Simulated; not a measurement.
CsPbBr3: energy against volume

CsPbBr3 (cubic perovskite, Pm-3m, 43.260 Å³/atom at rest, cube axes along x, y and z) under an equal strain ε along all three axes. PBE in a plane-wave DFT program (PAW, default set), 420 eV, 6×6×6 Γ-centred mesh, Fermi-Dirac smearing 0.05 eV; ions are relaxed within the symmetry of each cell.

Here V stands for volume and E for E less E0.

| volume (Å³/atom) | E less E0 (meV/atom) | pressure (GPa) |
|---|---|---|
| 39.482 | ? | ? |
| 40.966 | 7.81 | 1.15 |
| 41.721 | 3.40 | 0.73 |
| 42.486 | 0.83 | 0.35 |
| 43.260 | 0.00 | 0.00 |
| 44.043 | 0.79 | -0.32 |
| 44.836 | 3.10 | -0.61 |
| 45.638 | 6.83 | -0.87 |

Taking the third-order Birch-Murnaghan form, a cubic in V^(-2/3) for E over the 7 complete rows: With u = V^(-2/3) - 0.0812, the rows have u = 0.0029494, 0.0019311, 0.0009302, -0.0000524, -0.0010170, -0.0019653, -0.0028963. Least squares gives E = 0.002 + 92.7·u + 855983·u² + 3460413·u³. Residuals (row less fit): 0.000, 0.002, -0.002, 0.001, 0.001, 0.000, 0.000; standard error 0.002 (degrees of freedom: 3). Its minimum lies at u = -0.0000542, so V0 = (0.0811458)^(-3/2) = 43.26. There d²E/du² = 1711000 and d³E/du³ = 2.076e7, so B0 = (4/9) × 43.26^(-7/3) × 1711000 × 0.160218 = 18.5 GPa (the last factor turns the table's units into GPa).

Question: Estimate the missing E (V = 39.482); what did the run itself give?

Answer: u = 0.0050450, so E = 0.002 + 92.7 × 0.0050450 + 855983 × 0.0050450² + 3460413 × 0.0050450³ = 22.701 meV/atom. The calculation gives 22.71 meV/atom, 0.009 meV/atom above the prediction (0.0 % of the range of E in the table). The row lies outside the fitted rows, so this is an extrapolation. The fitted rows scatter only by rounding.

The primitive cell can neither tilt nor turn polar against its symmetry, as such crystals can under strain. Other structures, which can take over under pressure, weren't tried. CsPbBr3 is here the ideal cubic form; the compound distorts at low or room temperature. Rows are the converged runs of the series near zero and its far end; series whose fitted rows scatter by over a few per cent of the range, as at a crossing or softening among them, aren't shown in this form.
